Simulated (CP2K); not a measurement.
## Variants of one calculation on ZrOs₃ (Pm-3m, 4 atoms in the cell)

```yaml
crystal:
  lattice:
    - [4.08292, 0.00000, 0.00000]
    - [0.00000, 4.08292, 0.00000]
    - [0.00000, 0.00000, 4.08292]
  atoms:
    - { symbol: Zr, position: [0.00000, 0.00000, 0.00000] }
    - { symbol: Os, position: [0.50000, 0.50000, 0.00000] }
    - { symbol: Os, position: [0.00000, 0.50000, 0.50000] }
    - { symbol: Os, position: [0.50000, 0.00000, 0.50000] }
```

Base run A: CP2K with LDA (Pade form), GPW, DZVP-MOLOPT-SR-GTH basis, GTH-PADE potentials (GTH_POTENTIALS), self-consistent single point.

Its settings: CUTOFF = 500 Ry; REL_CUTOFF = 40 Ry; SMEAR/METHOD = MARZARI_VANDERBILT; SIGMA = 0.136 eV; KPOINTS/SCHEME = MONKHORST-PACK 6 6 6; GAMMA_CENTERED = T; XC_FUNCTIONAL = PADE; Zr/BASIS_SET = DZVP-MOLOPT-SR-GTH-q12; Zr/POTENTIAL = GTH-PADE-q12; Os/BASIS_SET = DZVP-MOLOPT-SR-GTH-q16; Os/POTENTIAL = GTH-PADE-q16; METHOD = GPW; EPS_DEFAULT = 1e-10; NGRIDS = 5; SCF_GUESS = ATOMIC; EPS_SCF = 1e-07; MAX_SCF = 100; ADDED_MOS = 11; MIXING/METHOD = BROYDEN_MIXING; MIXING/ALPHA = 0.2.

The starting cell comes from a database of computed structures (which also holds hypothetical and non-ambient phases and stackings), without a prior relaxation at this level. Its lattice was rescaled by a random factor within 2.5 % of one. Spin polarisation is off. Values carry the incompleteness of an atom-centred basis. In the base run, with a pressure of about -42 GPa the cell is away from its equilibrium volume at this level.

ΔF is the free energy per atom less that of run A. A dash stands where there is no value to compare (another energy zero or no entropy term, no result, no spin, no clean gap, or a mesh too coarse for one). Total energies depend on the potentials, the functional and any Hubbard or dispersion term, so they are compared only between runs that share all of them.

Run A gave: pressure (GPa) -42.32; k-points 112; valence electrons 60.

Runs:
- B: KPOINTS/SCHEME: MONKHORST-PACK 6 6 6 → MACDONALD 6 6 6 0.08333333333 0.08333333333 0; GAMMA_CENTERED: T → default
- C: lattice scaled by 1.015
- D: KPOINTS/SCHEME: MONKHORST-PACK 6 6 6 → MONKHORST-PACK 2 2 2
- E: SIGMA: 0.136 eV → 0.05 eV
- F: 2 x 1 x 1 supercell, mesh divided to match; ADDED_MOS: 11 → 20; KPOINTS/SCHEME: MONKHORST-PACK 6 6 6 → MONKHORST-PACK 3 6 6
- G: EPS_SCF: 1e-07 → 1e-05
- H: XC_FUNCTIONAL: PADE → GGA_X_RPW86 + PW92; Zr/POTENTIAL: GTH-PADE-q12 → GTH-PBE-q12; Os/POTENTIAL: GTH-PADE-q16 → GTH-PBE-q16; NON_LOCAL/TYPE: default → LMKLL; NON_LOCAL/CUTOFF: default → 100 Ry [vdW-DF2]
- I: CUTOFF: 500 Ry → 800 Ry; XC_FUNCTIONAL: PADE → TPSS; Zr/POTENTIAL: GTH-PADE-q12 → GTH-PBE-q12; Os/POTENTIAL: GTH-PADE-q16 → GTH-PBE-q16 [TPSS]
- J: MIXING/ALPHA: 0.2 → 0.05
- K: EPS_SCF: 1e-07 → 0.001

Question: What does run H change against A?

Answer: The pressure goes from -42.32 to -2.60 GPa.

Question: What does run B change against A?

Answer: The free energy rises by 11.8 meV/atom and the pressure stays near -42.30 GPa while the zz stress (positive for compression) goes from -42.32 to -42.92 GPa.

```tsv
run	ΔF (meV/atom)	pressure (GPa)	k-points	valence electrons
A	0.00	-42.32	112	60
B	11.8	-42.30	216	60
C	223.5	-49.44	112	60
D	-76.4	-45.38	8	60
E	1.25	-42.28	112	60
F	0.00	-42.32	56	120
G	0.00	-42.32	112	60
H	–	-2.60	112	60
I	–	-22.70	112	60
J	0.00	-42.32	112	60
K	0.01	-42.38	112	60
```
